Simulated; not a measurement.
# Response to strain in BeSe

Take BeSe in the zinc blende structure (space group F-43m, No. 216; a = 5.178 Å) as the base. Axes: x, y, z lie along the cube axes.

Strains are applied to the cell and any free atomic positions relax; under biaxial strain the out-of-plane vector relaxes too.

Method: PBE (PAW, no spin-orbit coupling).

```json
[
 {"biaxial strain, plane normal [111], relaxed out of plane (%)": "-2.5", "out-of-plane strain (%)": "0.99"},
 {"biaxial strain, plane normal [111], relaxed out of plane (%)": "-2.08", "out-of-plane strain (%)": "0.81"},
 {"biaxial strain, plane normal [111], relaxed out of plane (%)": "-1.67", "out-of-plane strain (%)": "0.65"},
 {"biaxial strain, plane normal [111], relaxed out of plane (%)": "-1.25", "out-of-plane strain (%)": "?"},
 {"biaxial strain, plane normal [111], relaxed out of plane (%)": "-0.83", "out-of-plane strain (%)": "0.32"},
 {"biaxial strain, plane normal [111], relaxed out of plane (%)": "-0.42", "out-of-plane strain (%)": "0.17"},
 {"biaxial strain, plane normal [111], relaxed out of plane (%)": "0", "out-of-plane strain (%)": "0.00"}
]
```

**Question.** Fit ε⊥ = −νε + γε² (strains in %) to the rows shown and predict the withheld row.

**Answer.** Least squares on the printed values gives ν = 0.38 (the biaxial Poisson response) and γ = 0.005 (largest residual 0.01 %); this predicts 0.49 %, and the run gives 0.49 %, in agreement.

No phonon test of stability was made.
